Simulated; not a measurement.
Troubleshooting the program: a failed run on Ru (P1, 4 atoms in the cell). The aim is a self-consistent single point with DFT, PBE, plane waves, PAW files.

Cell that was meant: a = 2.6861 Å, b = 2.6861 Å, c = 8.6425 Å, α = 90.00°, β = 90.00°, γ = 120.00°.

Part of the input:

Input:
```yaml
  pseudopotentials: { paw: { folder: ./paw }, kind: paw }
scf:
  occupations: { method: cold, width: 0.1 }
  max_iter: 3
output:
  forces: true
  eigenvalues: true
```

The program printed (abridged):

```
SCF iter   1: F=—  HF=-23516.786231 eV  |F-HF|=—  |Δ(HF+E_count)|=         —  Δρ=1.20e-1  dr2=7.47e0  ethr=3.10e-3  ⟨swp⟩=4.1  Hψ=59069  notcnv=0
all-band conjugate gradients solve this SCF's bands
preconditioner: auto → Kerker (q_TF=auto, 2.807 Å⁻¹)
SCF iter   2: F=—  HF=-23514.903032 eV  |F-HF|=—  |Δ(HF+E_count)|=    1.88e0  S|Δr|=    0.00e0  Δρ=5.92e-2  dr2=1.76e0  ethr=3.10e-3  ⟨swp⟩=4.1  Hψ=47195  notcnv=0
SCF iter   3: F=—  HF=-23514.370204 eV  |F-HF|=—  |Δ(HF+E_count)|=   5.33e-1  S|Δr|=    0.00e0  Δρ=9.10e-3  dr2=2.02e-2  ethr=2.75e-3  ⟨swp⟩=4.9  Hψ=46949  notcnv=0
Error: did not converge after 3 iterations: dr2 = 2.02e-2 (threshold 1.00e-7), under the density mixer `msr1`, which `scf.mixing.algorithm: auto` chose by the deck's other keys (type `scf.mixing.algorithm: msr1` to keep it); raise `scf.max_iter`, which need not help a stalled SCF, or adjust the mixing (`scf.mixing`) or, under a smearing, its width (`scf.occupations.width`, in either direction: another width is another result); this run sums exchange and correlation on more points than the dense box has (`basis.xc_grid`), where a deck that converges on the dense box may not converge: try another level (where the key is left out runs that use forces, runs that use the stress, [...]
```

### Question
Find the mistake and give the fix.

### Answer
The fault is an iteration limit that is too low. The loop is cut before its threshold is met, so whatever is printed at the end is not self-consistent. To fix it, raise the limit, or leave it to the default. The run ended unconverged after 3 iterations.

An input that runs soundly differs in these lines (not the only fix; some lines may just follow from the change or write a value another way):
```diff
-  max_iter: 3
```

With that input, the run converged in 8 iterations: free energy E − TS (on the zero of these files) -23514.3757 eV; Fermi level (on the code's own zero) 23.46 eV; pressure 8.91 GPa; largest force (vector length) 1.264 eV/Å (DFT, PBE, plane waves, PAW files).

On the sound input: the starting cell was generated: these elements placed on a structure prototype, without a prior relaxation; it need not be a known phase or ordering of this composition. Its atoms were displaced at random from the sites of space group no. 194. Spin polarisation is off. With a pressure of about 9 GPa the cell is away from its equilibrium volume at this level. Forces in this geometry exceed 1 eV/Å. The program's pressure includes its estimate of the finite-basis (Pulay) stress.
